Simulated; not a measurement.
```xyz
28
Lattice="4.3699 0.0000 0.0000 0.0000 6.1800 0.0000 0.0000 0.0000 32.7380" Properties=species:S:1:pos:R:3 pbc="T T T"
Zn     0.0000    -0.0415     0.0746
Te     2.1850     1.4690     0.1036
Zn     2.1850     3.0394     2.2600
Te     0.0000     4.5713     2.2428
Zn     0.0000    -0.0566     4.4282
Te     2.1850     1.4859     4.4360
Zn     2.1850     3.0343     6.6150
Te     0.0000     4.5782     6.6150
Zn     0.0000    -0.0566     8.8017
Te     2.1850     1.4859     8.7939
Zn     2.1850     3.0394    10.9699
Te     0.0000     4.5713    10.9871
Zn     0.0000    -0.0415    13.1553
Te     2.1850     1.4690    13.1263
Cd     2.1850     3.0357    15.4914
Te     0.0000     4.7897    15.4602
Cd     0.0000    -0.0405    17.9648
Te     2.1850     1.7046    17.9958
Cd     2.1850     3.0570    20.4917
Te     0.0000     4.7961    20.4762
Cd     0.0000    -0.0406    22.9840
Te     2.1850     1.6976    22.9840
Cd     2.1850     3.0570    25.4762
Te     0.0000     4.7961    25.4917
Cd     0.0000    -0.0405    28.0031
Te     2.1850     1.7046    27.9721
Cd     2.1850     3.0357    30.4765
Te     0.0000     4.7897    30.5077
```

Method: PBE (plane waves to 420 eV, PAW). Scalar-relativistic, without spin–orbit coupling; with elements this heavy it can move edges by tenths of an eV. Its k-point mesh 6×4×1, Fermi–Dirac width 0.01 eV.

Question: This cell holds two materials in layers. Name them, and give its gap.

Answer: A (110) superlattice of 7 layers of ZnTe and 7 of CdTe (both in the zinc blende type), in-plane lattice that of ZnTe; the cell holds Zn7Te14Cd7.
| Item | Result |
|---|---|
| PBE gap of the superlattice over the mesh and listed points off it | 0.57 eV |
